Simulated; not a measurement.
For cubic perovskite SrVO₃, r²SCAN+U (U = 3.25 eV on V, orthogonalised atomic projectors) (plane waves, PAW) gives:

- elastic constant C11 = 310 GPa
- elastic constant C44 = 105 GPa
- Voigt–Reuss–Hill shear modulus = 95.8 GPa

Problem. What does r²SCAN (plane waves, PAW) give for the same quantities?

Solution. 
- elastic constant C11: 346 GPa (grows by 12 %)
- elastic constant C44: 129 GPa (increases by 23 %)
- Voigt–Reuss–Hill shear modulus: 120 GPa (goes up by 25 %)

Changes are worked out from the printed values.

Unless a cell is named, each level is at its own relaxed cell (r²SCAN+U 11.27, r²SCAN 11.22 Å³/atom).

The crystal itself was run without spin with r²SCAN+U, r²SCAN; a magnetic state was not tried in these runs.

The program's density-functional and Hartree–Fock values are scalar-relativistic unless marked +SOC, with PAW data made under PBE.
